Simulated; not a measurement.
Surface energy of faces of hexagonal (lonsdaleite) Si in PBE and in r2SCAN, in the program (plane waves, PAW). Symmetric slabs relaxed with PBE from ideal cuts in 1x1 cells (the lowest computed cut of each face, without spin polarisation, though dangling bonds as on (0001) may carry moments; real faces may reconstruct in larger cells). The relaxations kept the symmetry of the ideal cuts, which holds the two atoms of each top Si–Si pair on (10-10), (11-20) and (21-30) at one height; buckling them might lower the energy; r2SCAN values are single points on them, with the bulk at the same level. No spin-orbit coupling, no U.

```
face                                                             PBE (J/m²)  r2SCAN (J/m²)
---------------------------------------------------------------  ----------  -------------
(0001)                                                                 1.62           1.82
(10-10)                                                                1.22           1.34
(10-11) (2 Si–Si bonds formed)                                         1.45           1.65
(11-20)                                                                1.39              ?
(11-21)                                                                1.63           1.86
(21-30)                                                                1.36           1.50
(21-32) (2 Si–Si bonds formed; like top atoms buckled by 0.6 Å)        1.52           1.75
```

Task: Fit a straight line y = a·x + b by least squares to the 6 complete rows (x: PBE (J/m²); y: r2SCAN (J/m²)).

Result: the means are x̄ = 1.4667 and ȳ = 1.6533; Σ(x − x̄)² = 0.12553 and Σ(x − x̄)(y − ȳ) = 0.15817, so a = 1.260 and b = ȳ − a·x̄ = -0.195. The largest residual is 0.029.

Task: What does the line predict for the withheld row, (11-20), and what did the calculation give?

Result: the line gives 1.56; the calculation gave 1.52, a miss of -0.04, somewhat more than the largest residual of the fitted rows.

The program is a quantum-chemistry and plane-wave code.
